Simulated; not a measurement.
Defect migration in beta Ge3N4: Ge vacancy, charge state -4. The step: one Ge atom jumps into the vacancy from a nearby Ge site; the atom moves 2.94 Å along (0.00, 0.00, -0.94) of the unit cell; the moving atom starts with neighbours N at 1.78, N at 1.86, N at 1.87, N at 1.91 Å and ends with N at 1.78, N at 1.86, N at 1.88, N at 1.91 Å. A PBE band (plane-wave PAW, one k-point at (0.250, 0.250, 0.250), 84 host sites, 57 SCF runs with any check of the saddle's order, static, no finite-size correction) gives a forward barrier of 1.43 eV. The saddle point's order was not checked, and it lies on a symmetry element of the cell, where a band can be held. The charge state is imposed; whether it is stable for some Fermi level was not computed. Forms of the defect that were not tried may lie lower.

Single points at the band's start and saddle point can refine it. Rough cost of one point, in units of the band's mean SCF on the same machine:

```csv
Level,Cost of one point
"PBE, a 2×2×2 k-point mesh shifted by half a step along c",about 6
"r2SCAN at 500 eV, one k-point at (0.250, 0.250, 0.250)",about 3
```

Problem. Which of these move the barrier by more than 0.1 eV, and how far does each move it?

Solution. PBE, a 2×2×2 k-point mesh shifted by half a step along c: 0.00 eV; r2SCAN at 500 eV, one k-point at (0.250, 0.250, 0.250): +0.25 eV. Each functional is compared with PBE at the same k-points.

The program is a first-principles code.
